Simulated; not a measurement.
Base system: CsCaBr3 in the cubic perovskite structure (space group Pm-3m, No. 221; a = 5.6402 Å; a cell from a computed database, its experimental status unchecked).

Now apply this change: every lattice vector is shortened by 3.09 %, atoms relaxed at fixed cell.

Levels (PAW): PBEsol (420 eV, scalar-relativistic without spin-orbit coupling); r2SCAN (500 eV, scalar-relativistic without spin-orbit coupling); HSE06 (420 eV, spin-orbit coupling left out).

At the geometry relaxed with PBEsol, these levels gave the following band gaps, in shuffled order: (a) 5.22 eV, (b) 5.98 eV, (c) 4.55 eV.

Question: Match each gap to its level.

Answer: (a) r2SCAN; (b) HSE06; (c) PBEsol.

Single points use the geometry relaxed with PBEsol. HSE06 gaps are upper bounds (no full band path). The cells carry an imposed strain or load. Stability against distortions was not tested. Many cubic perovskites are stable only at high temperature; tilts and polar distortions were not tested.
